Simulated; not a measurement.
Base system: SnO (space group P4/nmm, No. 129; a = 3.7675 Å, c = 4.5572 Å; layered, stacked along the Cartesian z axis; relaxed with 0.1 eV smearing).

The values are results of DFT with PBEsol-D3(BJ), PAW potentials and a 420 eV plane-wave cutoff, without spin-orbit coupling, earlier PAW set, not measurements.

For the base:

| Item | Value |
|---|---|
| Pressure | 0.0 GPa |

It is then changed as follows: an isotropic linear strain of −4.29 %; the atoms relax in the strained cell.

**Question.** Estimate the effect on the largest internal atomic displacement, pressure and energy relative to the base.

**Answer.** The largest internal atomic displacement amounts to 0.084 Å; the pressure (mean of the normal stresses, compression positive) goes from zero to 10.9 GPa; the energy increases by 59 meV/atom.

No phonon test of stability was made. The final runs are not spin-polarised.
